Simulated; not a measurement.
Consider a 16-atom supercell of InCuS₂ in the chalcopyrite structure (space group I-42d, No. 122) at its relaxed geometry.

```
CELL_PARAMETERS angstrom
     -5.57704     5.57704     0.00000
      2.78852     2.78852     5.61730
      2.78852     2.78852    -5.61730
ATOMIC_POSITIONS crystal
  Cu 0.25000 0.50000 0.00000
  Cu 0.75000 0.00000 0.50000
  Cu 0.00000 0.00000 0.00000
  Cu 0.50000 0.50000 0.50000
  In 0.75000 0.50000 0.00000
  In 0.25000 0.00000 0.50000
  In 0.00000 0.50000 0.50000
  In 0.50000 0.00000 0.00000
  S  0.98501 0.11001 0.36001
  S  0.48501 0.61001 0.86001
  S  0.01499 0.63999 0.88999
  S  0.51499 0.13999 0.38999
  S  0.73501 0.63999 0.38999
  S  0.23501 0.13999 0.88999
  S  0.26499 0.61001 0.36001
  S  0.76499 0.11001 0.86001
```

All numbers come from Kohn–Sham DFT with the PBE functional, run with PAW and 420 eV plane waves, spin-orbit coupling left out, earlier PAW set.

For the base:

```
Quantity    Value
--------  -------
Pressure  0.0 GPa
```

Perturbation: one In atom is replaced by Fe, atoms relaxed at fixed cell, starting from a slightly rattled geometry.

Tabulated Pauling electronegativity and covalent radius: In 1.78, 1.42 Å; Fe 1.83, 1.32 Å.

Q: Estimate the effect on the largest displacement of a host atom from its site in the perfect cell.

A: The largest displacement of a host atom from its site in the perfect cell amounts to 0.18 Å.

Q: What does the calculation give for the pressure after the change?

A: The pressure goes from zero to -2.6 GPa.

The magnetic state is the one reached from the starting moments; the real material's order can differ, and small cells can't hold many antiferromagnetic ones. In so small a cell the defect repeats every few ångströms: this is an ordered compound, not a dilute defect. A case with no gap was solved on a k-mesh chosen for an insulator, which is coarse for it. Spin-polarised in the final run: Fe on a In site; the other runs are not. Gaps under 0.05 eV, about the width of the smearing, are given as zero. The defect cell is spin-polarised and ends with 4.6 μB, a fractional moment that hangs on the mesh and smearing.
